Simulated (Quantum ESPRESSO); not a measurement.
Quantum ESPRESSO run on SrGe2Ru2 (I4mm, 5 atoms in the cell): self-consistent single point

Level of theory: LDA (PZ), GBRV 1.5 ultrasoft (LDA) pseudopotentials (plane waves; Quantum ESPRESSO).

Input:

```fortran
&CONTROL
    calculation = 'scf',
    outdir = './out',
    pseudo_dir = './',
    tprnfor = .true.,
    tstress = .true.,
/
&SYSTEM
    ibrav = 0,
    celldm(1) = 11.2875608541,
    nat = 5,
    ntyp = 3,
    ecutwfc = 50,
    ecutrho = 400,
    occupations = 'smearing',
    smearing = 'fd',
    degauss = 0.0073499,
/
&ELECTRONS
    conv_thr = 1e-10,
    mixing_beta = 0.3,
/
ATOMIC_SPECIES
Sr    87.6200  sr_lda_v1.uspp.F.UPF
Ge    72.6300  ge_lda_v1.4.uspp.F.UPF
Ru   101.0700  ru_lda_v1.2.uspp.F.UPF
ATOMIC_POSITIONS {crystal}
Sr    0.0048630000    0.0048630000    0.0000000000
Ge    0.6421800000    0.6421800000    0.0000000000
Ge    0.3578200000    0.3578200000    0.0000000000
Ru    0.7500000000    0.2500000000    0.5000000000
Ru    0.2500000000    0.7500000000    0.5000000000
K_POINTS {automatic}
5 5 5  0 0 0
CELL_PARAMETERS {alat}
  -0.3599519197     0.3599519197     0.8607376087
   0.3599519197    -0.3599519197     0.8607376087
   0.3599519197     0.3599519197    -0.8607376087
```

Log, with long lists cut:

```
     Message from routine setup:
     using ibrav=0 with symmetry is DISCOURAGED, use correct ibrav instead
     G-vector sticks info
     --------------------
     sticks:   dense  smooth     PW     G-vecs:    dense   smooth      PW
     Sum        3537    1775    525                86701    30663    4931

     bravais-lattice index     =            0
     lattice parameter (alat)  =      11.2876  a.u.
     unit-cell volume          =     641.5346 (a.u.)^3
     number of atoms/cell      =            5
     number of atomic types    =            3
     number of electrons       =        70.00
     number of Kohn-Sham states=           42
     kinetic-energy cutoff     =      50.0000  Ry
     charge density cutoff     =     400.0000  Ry
     scf convergence threshold =      1.0E-10
     mixing beta               =       0.3000
     number of iterations used =            8  plain     mixing
     Exchange-correlation= SLA  PZ   NOGX NOGC
                           (   1   1   0   0   0   0   0)

     crystal axes: (cart. coord. in units of alat)
               a(1) = (  -0.359952   0.359952   0.860738 )
               a(2) = (   0.359952  -0.359952   0.860738 )
               a(3) = (   0.359952   0.359952  -0.860738 )

     reciprocal axes: (cart. coord. in units 2 pi/alat)
               b(1) = (  0.000000  1.389074  0.580897 )
               b(2) = (  1.389074  0.000000  0.580897 )
               b(3) = (  1.389074  1.389074  0.000000 )

     ./sr_lda_v1.uspp.F.UPF
     Pseudo is Ultrasoft + core correction, Zval = 10.0
     Using radial grid of  883 points,  6 beta functions with:
     Q(r) pseudized with  6 coefficients,  rinner =    1.400   1.400   1.400
                                                       1.400   1.400

     ./ge_lda_v1.4.uspp.F.UPF
     Pseudo is Ultrasoft + core correction, Zval = 14.0
     Using radial grid of  873 points,  6 beta functions with:
     Q(r) pseudized with  8 coefficients,  rinner =    1.400   1.400   1.400
                                                       1.400   1.400

     ./ru_lda_v1.2.uspp.F.UPF
     Pseudo is Ultrasoft + core correction, Zval = 16.0
     Using radial grid of  967 points,  6 beta functions with:
     Q(r) pseudized with  8 coefficients,  rinner =    1.300   1.300   1.300
                                                       1.300   1.300

     atomic species   valence    mass     pseudopotential
     Sr               10.00    87.62000     Sr( 1.00)
     Ge               14.00    72.63000     Ge( 1.00)
     Ru               16.00   101.07000     Ru( 1.00)

      8 Sym. Ops. (no inversion) found

   Cartesian axes

     site n.     atom                  positions (alat units)
         1        Sr     tau(   1) = (   0.0000000   0.0000000   0.0083715  )
         2        Ge     tau(   2) = (   0.0000000   0.0000000   1.1054970  )
         3        Ge     tau(   3) = (   0.0000000   0.0000000   0.6159783  )
         4        Ru     tau(   4) = (   0.0000000   0.3599519   0.4303688  )
         5        Ru     tau(   5) = (   0.3599519   0.0000000   0.4303688  )

     number of k points=    18  Fermi-Dirac smearing, width (Ry)=  0.0073
                       cart. coord. in units 2pi/alat
        k(    1) = (   0.0000000   0.0000000   0.0000000), wk =   0.0160000
        k(    2) = (   0.2778149   0.2778149   0.0000000), wk =   0.0640000
        k(    3) = (   0.5556298   0.5556298   0.0000000), wk =   0.0640000
   [... 15 lines left out ...]

     Dense  grid:    86701 G-vectors     FFT dimensions: (  72,  72,  72)

     Smooth grid:    30663 G-vectors     FFT dimensions: (  54,  54,  54)

     Initial potential from superposition of free atoms

     starting charge      67.9715, renormalised to      70.0000

     negative rho (up, down):  2.023E-01 0.000E+00

     Self-consistent Calculation

     iteration #  1     ecut=    50.00 Ry     beta= 0.30
     Davidson diagonalization with overlap
     ethr =  1.00E-02,  avg # of iterations =  2.0

     negative rho (up, down):  2.003E-01 0.000E+00

     total energy              =    -885.44656580 Ry
     estimated scf accuracy    <       1.33944562 Ry

     iteration #  2     ecut=    50.00 Ry     beta= 0.30
     Davidson diagonalization with overlap
     ethr =  1.91E-03,  avg # of iterations =  2.0

     negative rho (up, down):  1.999E-01 0.000E+00

     total energy              =    -885.39842334 Ry
     estimated scf accuracy    <       0.26605889 Ry

     iteration #  3     ecut=    50.00 Ry     beta= 0.30
     Davidson diagonalization with overlap
     ethr =  3.80E-04,  avg # of iterations =  2.4

     negative rho (up, down):  2.001E-01 0.000E+00

     total energy              =    -885.44084248 Ry
     estimated scf accuracy    <       0.05216175 Ry

   [... 8 blocks of this kind left out ...]

     iteration # 12     ecut=    50.00 Ry     beta= 0.30
     Davidson diagonalization with overlap
     ethr =  1.59E-12,  avg # of iterations =  2.7

     negative rho (up, down):  2.014E-01 0.000E+00

     total energy              =    -885.44558284 Ry
     estimated scf accuracy    <          3.2E-10 Ry

     iteration # 13     ecut=    50.00 Ry     beta= 0.30
     Davidson diagonalization with overlap
     ethr =  4.61E-13,  avg # of iterations =  2.0

     negative rho (up, down):  2.014E-01 0.000E+00

     End of self-consistent calculation

          k = 0.0000 0.0000 0.0000 (  3821 PWs)   bands (ev):

   -58.3659 -58.3404 -28.6127 -28.6127 -28.4553 -28.4553 -28.3521 -28.3163
   -21.1622 -10.5654 -10.5473 -10.5473 -10.5277 -10.5273 -10.5273 -10.5226
   -10.5087 -10.5035 -10.4886  -3.2770  -3.2770  -3.2405   3.0178   5.2637
     8.6065   9.9961   9.9961  10.2008  11.2187  11.7716  11.7716  12.7799
    13.3557  13.4341  13.5228  13.5228  14.5770  14.7591  17.2639  17.2639
    17.6059  18.4220

          k = 0.2778 0.2778 0.0000 (  3827 PWs)   bands (ev):

   -58.3615 -58.3447 -28.6205 -28.5535 -28.5180 -28.4501 -28.3452 -28.3218
   -21.1582 -10.5663 -10.5525 -10.5512 -10.5344 -10.5308 -10.5236 -10.5207
   -10.5095 -10.5009 -10.4898  -3.3351  -3.3144  -3.2319   3.5790   5.4103
     8.8511   9.6324  10.3722  10.5794  10.7013  10.7305  12.5055  12.5990
    12.7406  12.8272  13.1746  13.2781  14.4973  15.0786  15.5789  18.2635
    18.6077  18.8006

   [... 16 blocks of this kind left out ...]

     the Fermi energy is    13.4331 ev

!    total energy              =    -885.44558284 Ry
     estimated scf accuracy    <          1.2E-11 Ry
     smearing contrib. (-TS)   =      -0.00491920 Ry
     internal energy E=F+TS    =    -885.44066364 Ry

     The total energy is F=E-TS. E is the sum of the following terms:
     one-electron contribution =    -452.47736772 Ry
     hartree contribution      =     275.40412768 Ry
     xc contribution           =    -184.64935830 Ry
     ewald contribution        =    -523.71806529 Ry

     convergence has been achieved in  13 iterations

     negative rho (up, down):  2.014E-01 0.000E+00

     Forces acting on atoms (cartesian axes, Ry/au):

     atom    1 type  1   force =     0.00000000    0.00000000   -0.00705115
     atom    2 type  2   force =     0.00000000    0.00000000    0.00101194
     atom    3 type  2   force =     0.00000000    0.00000000    0.00194083
     atom    4 type  3   force =    -0.00000000    0.00000000    0.00204919
     atom    5 type  3   force =     0.00000000    0.00000000    0.00204919

     Total force =     0.007931     Total SCF correction =     0.000005

     negative rho (up, down):  2.014E-01 0.000E+00
          total   stress  (Ry/bohr**3)                   (kbar)     P=      -37.90
  -0.00027855   0.00000000   0.00000000          -40.98        0.00        0.00
   0.00000000  -0.00027855   0.00000000            0.00      -40.98        0.00
   0.00000000   0.00000000  -0.00021590            0.00        0.00      -31.76

   JOB DONE.
```

The run converged in 13 iterations.

The starting cell comes from a database of computed structures (which also holds hypothetical and non-ambient phases and stackings), without a prior relaxation at this level. Its lattice was rescaled by up to half a per cent. One atom was moved a little off its site on purpose. Spin polarisation is off. With a pressure of about -4 GPa the cell is away from its equilibrium volume at this level.

Cost on one core of a shared machine: roughly 3 min.
